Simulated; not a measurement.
Start of a relaxation of MoTe2 on MoTe2 on MoTe2 (MoTe2 trigonal-prismatic (1H); facing atoms over hollows or bridges):

```yaml
crystal:
  lattice:
    - [3.50361, 0.00000, 0.00000]
    - [-1.75181, 3.03422, 0.00000]
    - [0.00000, 0.00000, 35.06000]
  atoms:
    - { symbol: Te, position: [0.66667, 0.33333, 0.25670] }
    - { symbol: Mo, position: [0.33333, 0.66667, 0.30833] }
    - { symbol: Te, position: [0.66667, 0.33333, 0.35995] }
    - { symbol: Te, position: [0.00000, 0.00000, 0.44837] }
    - { symbol: Mo, position: [0.33333, 0.66667, 0.50000] }
    - { symbol: Te, position: [0.00000, 0.00000, 0.55163] }
    - { symbol: Te, position: [0.66667, 0.33333, 0.64005] }
    - { symbol: Mo, position: [0.33333, 0.66667, 0.69167] }
    - { symbol: Te, position: [0.66667, 0.33333, 0.74330] }
```

Calculation: PBE+D3(BJ) (plane waves to 420 eV, PAW). No spin–orbit coupling; the runs are not spin-polarised. Its k-point mesh 9×9×1, Fermi–Dirac width 0.01 eV. A dipole correction is on.

Held fixed: the whole cell; free forces relaxed under 0.012 eV/Å.

Question: What does it relax into, and how much energy is released?

Answer: The energy falls by 0.042 eV, and the end has space group P-6m2, which the start had and the run cannot lower; the largest move of an atom within the cell is 0.287 Å (Te9).

```yaml
crystal:
  lattice:
    - [3.50361, 0.00000, 0.00000]
    - [-1.75181, 3.03422, 0.00000]
    - [0.00000, 0.00000, 35.06000]
  atoms:
    - { symbol: Te, position: [0.66667, 0.33333, 0.24853] }
    - { symbol: Mo, position: [0.33333, 0.66667, 0.30037] }
    - { symbol: Te, position: [0.66667, 0.33333, 0.35209] }
    - { symbol: Te, position: [0.00000, 0.00000, 0.44827] }
    - { symbol: Mo, position: [0.33333, 0.66667, 0.49999] }
    - { symbol: Te, position: [0.00000, 0.00000, 0.55172] }
    - { symbol: Te, position: [0.66667, 0.33333, 0.64792] }
    - { symbol: Mo, position: [0.33333, 0.66667, 0.69964] }
    - { symbol: Te, position: [0.66667, 0.33333, 0.75147] }
```
